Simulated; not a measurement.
Consider TaN in the rock salt structure (space group Fm-3m, No. 225; a = 4.416 Å; relaxed with 0.1 eV smearing). Axes: x, y, z lie along the cube axes.

All numbers come from PBE/PAW, spin-orbit coupling left out, earlier PAW set.

Strains are applied to the cell and any free atomic positions relax; under biaxial strain the out-of-plane vector relaxes too; under stress the whole cell relaxes.

One change was made to it. Results:

The shortest interatomic distance falls by 0.052 Å, from 2.208 Å to 2.156 Å; the energy increases by 15 meV/atom.

Task: Which change produced these results?
A. uniaxial stress, 8 GPa tension along x
B. uniaxial strain ε_xx = +2.20 %
C. strain tensor (xx, yy, zz, yz, xz, xy) = (+0.18, +2.80, −1.19, +0.09, +0.03, −0.38) %
D. uniaxial strain ε_xx = −2.36 %
E. biaxial strain −0.66 %, plane normal [001], relaxed out of plane

Result: D, uniaxial strain ε_xx = −2.36 %. For comparison, the energy relative to the base in the other runs: strain tensor (xx, yy, zz, yz, xz, xy) = (+0.18, +2.80, −1.19, +0.09, +0.03, −0.38) % gives +17 meV/atom; uniaxial stress, 8 GPa tension along x gives +3.6 meV/atom; biaxial strain −0.66 %, plane normal [001], relaxed out of plane gives +2.4 meV/atom; uniaxial strain ε_xx = +2.20 % gives +11 meV/atom.

Stability under load was not tested beyond the relaxation. All final runs are without spin polarisation. This is not the structure that TaN has at room temperature and ambient pressure.
